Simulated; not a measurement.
ZnSe in the zinc blende type, held in plane at the (001) lattices named and relaxed along the normal at PBE; compressive side. Left out are strains over 5 %, unequal in-plane strains and gaps under 0.1 eV.

Levels used, each named beside its values: PBE (plane waves to 420 eV, PAW); HSE06 with spin-orbit coupling (plane waves to 420 eV, PAW). Geometries and values that name no level are of the first. Values not marked SOC have no spin–orbit coupling; PBE gaps are too small against experiment. HSE06 ran on meshes of its own (4×4×3); its edges and gaps are taken over the mesh and over extra points off it, mostly where PBE has its edges.

```
in-plane lattice of  in-plane strain (%)  HSE06+SOC gap (eV)
-------------------  -------------------  ------------------
BeTe -3 %                         -4.160                2.14
ZnS +2 %                          -3.140                2.14
ZnSe -3 %                         -2.990                2.14
Ge -3 %                           -2.430                2.14
BeTe -1 %                         -2.190                2.14
ZnSe -2 %                         -1.990                2.14
Ge -2 %                           -1.420                2.14
Ge -1 %                          -0.4200                2.13
BeTe +1 %                        -0.2100                2.13
```

Problem. Does y = a + b x describe these rows, with x the second column and y the third?

Solution. The values span 0.01 only, too little against their rounding to fit.
